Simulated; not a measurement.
Three (110) junctions of the zinc blende or diamond type, all on the lattice of Ge.

Plane-wave PAW runs of the program at 420 eV without spin–orbit coupling: superlattices relaxed at PBE give the line-up of the potential, and HSE06 the edges of the strained bulks, on coarser meshes and at the points of PBE's edges. Conduction edges are the lowest valleys, and lattices are PBE's, which mostly lie over measured ones. Materials are held in the type named, stable or not, and perovskites are cubic and untilted by symmetry.

```
junction        valence offset (eV)  conduction offset (eV)
--------------  -------------------  ----------------------
GaAs less AlAs                +0.47                   -0.67
ZnSe less GaAs                -0.97                   +0.27
```

Question: What does the direct junction give for ZnSe less AlAs, and how well does transitivity hold?

Answer: Valence -0.64 eV and conduction -0.55 eV. The two steps sum to -0.50 eV for the valence edge, so the direct junction departs by -0.14 eV. The bulk edges cancel in the sum, so the departure lies in the three line-ups (interface dipoles, layer thickness, mesh).
